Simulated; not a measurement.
Question: Name crystals whose logarithmic mean phonon energy lies between 10.5 and 16.4 meV and whose resistivity at 300 K lies between 9.7 and 15.2 μΩ·cm, by PBEsol, DFPT electron-phonon coupling, linearised Boltzmann equation.

Answer: Many crystals can fit; among those computed here:
- Cu₂As (P4/nmm): 10.8 meV, 13.4 μΩ·cm
- HfIr$_{3}$ (Pm-3m): 15.5 meV, 10.6 μΩ·cm
- LaS (Fm-3m): 15.5 meV, 13.9 μΩ·cm
- ScPd$_{3}$ (Pm-3m): 14.0 meV, 11.5 μΩ·cm

Metals; harmonic phonons alone scatter; means over directions. Halving the electron mesh moves these values by up to 8 %; q meshes are mostly untested. Some of the runs warned that the eigensolver left states short of its tolerance. Spin-orbit coupling is left out.

Formula and space group known from diffraction (Crystallography Open Database), not checked to be the room-temperature form: Cu2As (P4/nmm), HfIr3 (Pm-3m), LaS (Fm-3m), ScPd3 (Pm-3m). The missing spin-orbit coupling matters most for HfIr3 (Pm-3m).
